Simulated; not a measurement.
Consider this model of amorphous In$_{9}$Ga$_{9}$Zn$_{9}$O$_{38}$Hf.

```yaml
crystal:
  lattice:
    - [9.52687, 0.25401, -0.08325]
    - [0.25401, 9.26731, 0.30932]
    - [-0.08325, 0.30932, 9.55483]
  atoms:
    - { symbol: In, position: [0.51091, 0.45072, 0.83244] }
    - { symbol: In, position: [0.70148, 0.73533, 0.92017] }
    - { symbol: In, position: [0.53448, 0.08413, 0.49386] }
    - { symbol: In, position: [0.96935, 0.48360, 0.38817] }
    - { symbol: In, position: [0.57796, 0.82800, 0.26927] }
    - { symbol: In, position: [0.12335, 0.60746, 0.72995] }
    - { symbol: In, position: [0.86974, 0.12672, 0.18694] }
    - { symbol: In, position: [0.02789, 0.94325, 0.90778] }
    - { symbol: In, position: [0.22987, 0.70743, 0.37154] }
    - { symbol: Ga, position: [0.72487, 0.48272, 0.18971] }
    - { symbol: Ga, position: [0.33801, 0.71381, 0.99941] }
    - { symbol: Ga, position: [0.72463, 0.13598, 0.79940] }
    - { symbol: Ga, position: [0.79242, 0.51750, 0.68727] }
    - { symbol: Ga, position: [0.44736, 0.04971, 0.83962] }
    - { symbol: Ga, position: [0.55431, 0.47823, 0.44381] }
    - { symbol: Ga, position: [0.20696, 0.96550, 0.59271] }
    - { symbol: Ga, position: [0.28676, 0.34505, 0.56451] }
    - { symbol: Ga, position: [0.31921, 0.42702, 0.20738] }
    - { symbol: Zn, position: [0.88673, 0.34535, 0.92499] }
    - { symbol: Zn, position: [0.53453, 0.23987, 0.14271] }
    - { symbol: Zn, position: [0.13571, 0.18999, 0.36922] }
    - { symbol: Zn, position: [0.93335, 0.17567, 0.59127] }
    - { symbol: Zn, position: [0.04109, 0.59583, 0.04512] }
    - { symbol: Zn, position: [0.77964, 0.87096, 0.59961] }
    - { symbol: Zn, position: [0.46568, 0.73889, 0.60554] }
    - { symbol: Zn, position: [0.23295, 0.30968, 0.91628] }
    - { symbol: Zn, position: [0.91741, 0.80879, 0.20564] }
    - { symbol: O, position: [0.39806, 0.37619, 0.01881] }
    - { symbol: O, position: [0.17253, 0.18933, 0.57081] }
    - { symbol: O, position: [0.77009, 0.94334, 0.25717] }
    - { symbol: O, position: [0.50900, 0.41695, 0.26117] }
    - { symbol: O, position: [0.48139, 0.07227, 0.26528] }
    - { symbol: O, position: [0.03071, 0.97964, 0.68386] }
    - { symbol: O, position: [0.23787, 0.60869, 0.14342] }
    - { symbol: O, position: [0.47273, 0.29939, 0.52094] }
    - { symbol: O, position: [0.39065, 0.85405, 0.11953] }
    - { symbol: O, position: [0.92654, 0.47915, 0.17075] }
    - { symbol: O, position: [0.93677, 0.22419, 0.37871] }
    - { symbol: O, position: [0.74096, 0.49412, 0.38787] }
    - { symbol: O, position: [0.72849, 0.50032, 0.88755] }
    - { symbol: O, position: [0.65496, 0.67150, 0.13288] }
    - { symbol: O, position: [0.39495, 0.99087, 0.66108] }
    - { symbol: O, position: [0.54470, 0.22283, 0.82108] }
    - { symbol: O, position: [0.17112, 0.75250, 0.89118] }
    - { symbol: O, position: [0.91000, 0.77561, 0.00596] }
    - { symbol: O, position: [0.06769, 0.99609, 0.13121] }
    - { symbol: O, position: [0.73787, 0.07490, 0.60852] }
    - { symbol: O, position: [0.22979, 0.24886, 0.19889] }
    - { symbol: O, position: [0.62574, 0.95661, 0.87742] }
    - { symbol: O, position: [0.01534, 0.70951, 0.35795] }
    - { symbol: O, position: [0.82680, 0.30439, 0.71763] }
    - { symbol: O, position: [0.47239, 0.67947, 0.86588] }
    - { symbol: O, position: [0.59989, 0.86228, 0.49115] }
    - { symbol: O, position: [0.82517, 0.71664, 0.72716] }
    - { symbol: O, position: [0.06631, 0.44333, 0.90617] }
    - { symbol: O, position: [0.87526, 0.12114, 0.94083] }
    - { symbol: O, position: [0.29449, 0.43652, 0.73072] }
    - { symbol: O, position: [0.97755, 0.50968, 0.60469] }
    - { symbol: O, position: [0.24509, 0.75163, 0.59607] }
    - { symbol: O, position: [0.22698, 0.96729, 0.38265] }
    - { symbol: O, position: [0.44684, 0.66451, 0.39494] }
    - { symbol: O, position: [0.21469, 0.45535, 0.39994] }
    - { symbol: O, position: [0.72512, 0.29486, 0.11544] }
    - { symbol: O, position: [0.59172, 0.54339, 0.63017] }
    - { symbol: O, position: [0.28575, 0.09331, 0.94474] }
    - { symbol: Hf, position: [0.27592, 0.03349, 0.17032] }
```

Methods: PBE, scalar-relativistic without spin-orbit coupling; r2SCAN, scalar-relativistic without spin-orbit coupling; HSE06, scalar-relativistic without spin-orbit coupling. Neutral PBE cell, which sets pressure and energy at the geometry relaxed on the zone centre alone: sampling: a 2×2×2 Γ-centred mesh; Fermi-Dirac width 0.02 eV; no spin polarisation. Exact exchange is cut at the faces of this 9 Å cell, which leaves hybrid gaps a finite-size error.

A CHGNet melt-quench gave the starting glass, which DFT then relaxed. O atoms were pushed apart during the dynamics, to hinder bonds among them. The hot cell started wider than the set density and was brought back towards it in steps. It is the lowest in DFT energy of 2 quenches. It is a model cell: composition and starting density were chosen by hand, and all elements were melted together. No dispersion term was used. The quench was far faster than any real one, so the model tends to hold more defects than a real film. Values belong to this one cell and scatter from quench to quench. Volume and shape were free in the relaxation.

### Question
Give the pressure and the spacing of the highest filled and lowest empty levels.

### Answer

The pressure on a 2×2×2 Γ-centred mesh is 0.20 GPa. The largest force and stress component on that mesh (the relaxation ran on the zone centre alone) is 0.08 eV/Å and 0.3 GPa and the level gap on a 2×2×2 Γ-centred mesh (PBE) is 0.89 eV. The level gap at the zone centre (PBE) is 0.94 eV and the level gap at the zone centre (r2SCAN) is 1.40 eV. The level gap at the zone centre (HSE06) comes out as 2.49 eV and the distance between the nearest levels spread over more than a fifth of the atoms or a third of the atoms of their main element (six at least) (PBE, zone centre) is 0.99 eV.

### Question
At PBE and the zone centre, how localised are the states just below and above the Fermi level (participation number: the atoms over which a state spreads)?

### Answer
The highest filled state is spread over 11.8 atoms' worth, largest on O51, with weights by element (charge in smoothed Voronoi cells) O 0.85, Zn 0.13, In 0.01. The lowest empty state is spread over 58.8 atoms' worth, largest on In7, with weights by element (charge in smoothed Voronoi cells) O 0.50, In 0.22, Zn 0.15.

At PBE the highest filled state is only partly localised: it spreads over part of the cell, as band-tail states do, and isn't bound to one or two atoms.

Cut-offs for bonds: In-In 3.12 Å, In-Ga 2.90 Å, In-Zn 2.90 Å, In-O 2.62 Å, In-Hf 3.23 Å, Ga-Ga 2.68 Å, Ga-Zn 2.68 Å, Ga-O 2.42 Å, Ga-Hf 3.01 Å, Zn-Zn 2.68 Å, Zn-O 2.58 Å, Zn-Hf 3.01 Å, O-O 1.58 Å, O-Hf 2.65 Å, Hf-Hf 3.34 Å. Two cations that share two anions don't count as bonded, nor two that share one unless they lie closer than In-In 3.04 Å, In-Ga 2.82 Å, In-Zn 2.82 Å, In-Hf 3.15 Å, Ga-Ga 2.61 Å, Ga-Zn 2.61 Å, Ga-Hf 2.93 Å, Zn-Zn 2.61 Å, Zn-Hf 2.93 Å, Hf-Hf 3.25 Å.

Added carriers, by PBE, scalar-relativistic without spin-orbit coupling run with an electronic-structure code on the zone centre alone. Charged cells keep the cell fixed and stand in a uniform background, with no image correction, at a width of 0.01 eV; where the count is odd the moment is locked at 1 μB, unless the neutral cell bore moments. Each starts from the undistorted neutral geometry alone. PBE's self-interaction favours spread-out carriers, so it can miss traps that a hybrid finds.

### Question
What happens at PBE when the cell takes an extra electron and the atoms relax?

### Answer
Relaxation lowers the charged cell by 0.01 eV. The largest moves are Zn24 0.06 Å, O46 0.03 Å, O54 0.02 Å, O53 0.02 Å. The level that holds the added charge spreads over 58.7 atoms' worth, most on In7 (weight 0.04): a carrier spread over the cell. No bond crosses its cut-off with a change of over 0.15 Å (metal-metal contacts aside). Made neutral again at that geometry, the cell lies +0.01 eV from the neutral start.

### Question
What happens at PBE when the cell takes a hole and the atoms relax?

### Answer
Relaxation lowers the charged cell by 0.08 eV. The largest moves are O50 0.11 Å, Zn25 0.08 Å, In4 0.06 Å, Zn21 0.06 Å. The level that was emptied spreads over 14.0 atoms' worth, most on O51 (weight 0.13): a carrier spread over part of the cell, neither trapped on one or two atoms nor even over the whole. No bond crosses its cut-off with a change of over 0.15 Å (metal-metal contacts aside). Made neutral again at that geometry, the cell lies +0.11 eV from the neutral start.
